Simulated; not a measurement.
Start of a relaxation of Co-slab on hBN (a run towards one local minimum of the spacing) (facing Co atop N, held by symmetry; layers strained to one cell; started ferromagnetic):

```xyz
6
Lattice="2.5088 0.0000 0.0000 -1.2544 2.1727 0.0000 0.0000 0.0000 27.0850" Properties=species:S:1:pos:R:3 pbc="T T T"
B      0.0000     1.4485     9.0000
N      1.2544     0.7242     9.0000
Co     1.2544     0.7242    12.1000
Co     0.0000     1.4485    14.0950
Co     1.2544     0.7242    16.0900
Co     0.0000     1.4485    18.0850
```
Starting moments (μB, in the order of the record's atoms B N Co Co Co Co): 0.0 0.0 1.7 1.7 1.7 1.7.

Calculation: PBE+D3(BJ) (plane waves to 420 eV, PAW). Scalar-relativistic, without spin–orbit coupling. Its k-point mesh 21×21×1, Fermi–Dirac width 0.05 eV. A dipole correction is on.

Held fixed: the whole cell; x and y of atoms 5, 6 are held; free forces relaxed under 0.012 eV/Å.

Q: What does it relax into, and how much energy is released?

A: The energy falls by 0.251 eV, and the end has space group P3m1, which the start had and the run cannot lower; the largest move of an atom within the cell is 0.793 Å (B1).

```xyz
6
Lattice="2.5088 0.0000 0.0000 -1.2544 2.1727 0.0000 0.0000 0.0000 27.0850" Properties=species:S:1:pos:R:3 pbc="T T T"
B      0.0000     1.4485     9.7930
N      1.2544     0.7242     9.6706
Co     1.2544     0.7242    11.7938
Co     0.0000     1.4485    13.7115
Co     1.2544     0.7242    15.7339
Co     0.0000     1.4485    17.6671
```
Starting moments (μB, in the order of the record's atoms B N Co Co Co Co): 0.0 0.0 1.7 1.7 1.7 1.7.
